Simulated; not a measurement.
Start of a relaxation of (AlAs)7/(CuBr)7 zinc blende (110) superlattice on AlAs:

```xyz
28
Lattice="4.0512 0.0000 0.0000 0.0000 5.7272 0.0000 0.0000 0.0000 28.4006" Properties=species:S:1:pos:R:3 pbc="T T T"
Al     0.0000     0.0000     0.0000
As     2.0256     1.4318     0.0000
Al     2.0256     2.8636     2.0256
As     0.0000     4.2954     2.0256
Al     0.0000     0.0000     4.0512
As     2.0256     1.4318     4.0512
Al     2.0256     2.8636     6.0768
As     0.0000     4.2954     6.0768
Al     0.0000     0.0000     8.1024
As     2.0256     1.4318     8.1024
Al     2.0256     2.8636    10.1280
As     0.0000     4.2954    10.1280
Al     0.0000     0.0000    12.1537
As     2.0256     1.4318    12.1537
Cu     2.0256     2.8636    14.1823
Br     0.0000     4.2954    14.1823
Cu     0.0000     0.0000    16.2139
Br     2.0256     1.4318    16.2139
Cu     2.0256     2.8636    18.2455
Br     0.0000     4.2954    18.2455
Cu     0.0000     0.0000    20.2771
Br     2.0256     1.4318    20.2771
Cu     2.0256     2.8636    22.3088
Br     0.0000     4.2954    22.3088
Cu     0.0000     0.0000    24.3404
Br     2.0256     1.4318    24.3404
Cu     2.0256     2.8636    26.3720
Br     0.0000     4.2954    26.3720
```

Computed with PBE (plane waves to 420 eV, PAW). Scalar-relativistic, without spin–orbit coupling. Its k-point mesh 6×4×1, Fermi–Dirac width 0.01 eV.

Held fixed: cell quantities a, b, angles; free forces relaxed under 0.02 eV/Å.

**Question.** What does it relax into, and how much energy is released?

**Answer.** The energy falls by 0.469 eV, and the end has space group Pmm2, which the start had and the run cannot lower.

```xyz
28
Lattice="4.0512 0.0000 0.0000 0.0000 5.7272 0.0000 0.0000 0.0000 28.3992" Properties=species:S:1:pos:R:3 pbc="T T T"
Al     0.0000    -0.0232     0.1350
As     2.0256     1.3296    -0.0411
Al     2.0256     2.6797     2.0151
As     0.0000     4.1140     2.0196
Al     0.0000    -0.1659     4.0495
As     2.0256     1.2664     4.0538
Al     2.0256     2.6942     6.0765
As     0.0000     4.1267     6.0765
Al     0.0000    -0.1659     8.1035
As     2.0256     1.2664     8.0993
Al     2.0256     2.6797    10.1379
As     0.0000     4.1140    10.1335
Al     0.0000    -0.0232    12.0181
As     2.0256     1.3296    12.1941
Cu     2.0256     2.7633    14.0069
Br     0.0000     4.3883    14.2272
Cu     0.0000     0.2104    16.1983
Br     2.0256     1.6231    16.2598
Cu     2.0256     3.0700    18.2692
Br     0.0000     4.4968    18.2411
Cu     0.0000     0.1872    20.2762
Br     2.0256     1.6223    20.2762
Cu     2.0256     3.0700    22.2831
Br     0.0000     4.4968    22.3112
Cu     0.0000     0.2104    24.3540
Br     2.0256     1.6231    24.2925
Cu     2.0256     2.7633    26.5454
Br     0.0000     4.3883    26.3251
```
